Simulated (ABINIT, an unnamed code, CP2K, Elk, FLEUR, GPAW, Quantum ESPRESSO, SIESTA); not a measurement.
**One structure in several programs: ZrN (Fm-3m, 2 atoms in the cell)**

Self-consistent single point, at a second geometry (lattice scaled by 0.98). First geometry:

```yaml
crystal:
  lattice:
    - [0.00000, 2.33992, 2.33992]
    - [2.33992, 0.00000, 2.33992]
    - [2.33992, 2.33992, 0.00000]
  atoms:
    - { symbol: Zr, position: [0.50000, 0.50000, 0.50000] }
    - { symbol: N, position: [0.00000, 0.00000, 0.00000] }
```

Shared settings, as the unnamed code writes them: kpoints.mp_grid.grid = 8 8 8; scf.occupations.method = fermi_dirac; scf.occupations.width = 0.05 eV. Potentials and cutoffs stand in the table.

| code | model | ΔF from the first geometry (meV/atom) | pressure (GPa) | cutoff |
|---|---|---|---|---|
| Elk | PBE, all-electron FP-LAPW, Elk's shipped species files, APW+lo basis with extra local orbitals | -24.7 | – | rgkmax 8 |
| GPAW | PBE, GPAW PAW datasets PBE (gpaw-data 1.0.1) | -32.5 | – | 900 eV |
| ABINIT | PBE, norm-conserving pseudopotentials (PseudoDojo nc-sr-05 PBE standard) | -25.2 | 1.82 | 42 Ha |
| Quantum ESPRESSO | PBE, PseudoDojo standard norm-conserving (PBE) pseudopotentials | -25.2 | 1.83 | 85 Ry |
| unnamed code | PBE, PAW files | -25.8 | 1.49 | default |
| FLEUR | PBE, all-electron FLAPW (FLEUR), scalar-relativistic valence | -27.9 | – | Kmax 4 1/bohr |
| SIESTA | GGA PBE, numerical atomic orbitals DZP, PseudoDojo PBE standard norm-conserving potentials (rewritten from UPF to PSML) | -10.4 | 5.33 | grid 350 Ry |
| CP2K | PBE, GPW, DZVP-MOLOPT-SR-GTH basis, GTH-PBE potentials (GTH_POTENTIALS) | -28.3 | 1.21 | grid 500 Ry |

A dash marks a value that a program does not give, or that is left out as unsure.

The spread over the programs that give each value: ΔF from the first geometry within 22.1 meV/atom; pressure within 4.12 GPa.

SIESTA and CP2K use small atom-centred bases, whose incompleteness enters pressures, forces and empty levels differently from a plane-wave cutoff. Elk and FLEUR treat all electrons, but the usual bases taken here (sphere radii, linearisation, local orbitals, empty states) were not tested for convergence, so the values are no reference for the others. The unnamed code's pressure is given at a fixed set of plane waves, as the other plane-wave codes print theirs; with its correction for the finite basis it is 1.70 GPa (the shift of 0.21 GPa shows how far the cutoff is from converged). The pressure of GPAW is left out: its cutoff lies under the one at which its stress was checked. In the pressure, SIESTA (by 3.50) lies more than 1 GPa from the median of the plane-wave programs.

The starting cell comes from a database of computed structures (which also holds hypothetical and non-ambient phases and stackings), without a prior relaxation at this level. Its lattice was rescaled by a random factor within 2.5 % of one. For this run, on top of that: lattice scaled by 0.98.

Keys are those of the unnamed code.
